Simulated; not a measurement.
# AlB2-type AlB2

The numbers are results of PBE (PAW), not measurements.

Run with plane-wave cutoff 500 eV, 18×18×12 k mesh (along the axes of the cell as run), Fermi–Dirac smearing 0.05 eV, scalar-relativistic PAW data made under PBE.

Cell: relaxed at this level.

```
Property                               Value
------------------------------  ------------
volume per atom                 8.59 Å³/atom
equilibrium lattice constant a       3.010 Å
c axis length                        3.282 Å
```

Measured, for comparison: lattice constant a 3.006 Å, lattice parameter c 3.255 Å (300 K, no zero-point or thermal correction, Al-deficient sample, Al0.89B2; as tabulated in Loa et al. (2002), arXiv:cond-mat/0206051). Computed (rounded) less measured: lattice constant a +0.1 %, lattice parameter c +0.8 %.

The program is a quantum-chemistry and plane-wave code.
